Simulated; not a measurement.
Consider the surface energy of the Be(0001) slab, the mean of its two faces. Reaction: 8 Be (hcp) → cell A.

Cell A: a slab of Be (hcp, P6₃/mmc) cut along (0001), 8 atoms, hexagonal cell of 2.26 Å (4.4 Å²), symmetry P-3m1, 12.7 Å thick under 16 Å of vacuum, in-plane vectors held at the crystal's; planes from bottom to top: Be × 8; all atoms within 0.5 Å of the crystal's sites, so no reconstruction; spin state with PBE: run without spin, k-point mesh 23×23×1.
```
CELL_PARAMETERS angstrom
      2.26413     0.00000     0.00000
      1.13207     1.96080     0.00000
      0.00000     0.00000    28.38220
ATOMIC_POSITIONS crystal
  Be 0.66667 0.66667 0.27706
  Be 0.00000 0.00000 0.34170
  Be 0.66667 0.66667 0.40524
  Be 0.00000 0.00000 0.46849
  Be 0.66667 0.66667 0.53151
  Be 0.00000 0.00000 0.59476
  Be 0.66667 0.66667 0.65830
  Be 0.00000 0.00000 0.72294
```

Reference: Be (hcp, P6₃/mmc), 2 atoms in the cell, a perfect crystal on lattice vectors that match the other cells', k-point mesh 23×23×13 on the run's own vectors.

Plane-wave PAW calculations with the program, its default PAW set, cutoff 500 eV. The structures are at rest with PBE, within the held lattices; other levels are single points on them. Neutral cells; Fermi-Dirac smearing of at most 0.10 eV in the solids, energies taken to zero width. The lattices are those relaxed with PBE, so at other levels the solids can be strained. A dispersion term (D3(BJ), or D4 for r2SCAN) was computed beside these levels and is taken off wherever the name lacks it. No zero-point or thermal terms. The structures are the rest points that the relaxations reached, not proven lowest. Values are for these cell sizes.

### Question
Give the value at the level r2SCAN.

### Answer
1.85 J/m², for 8 Be (hcp) → cell A.
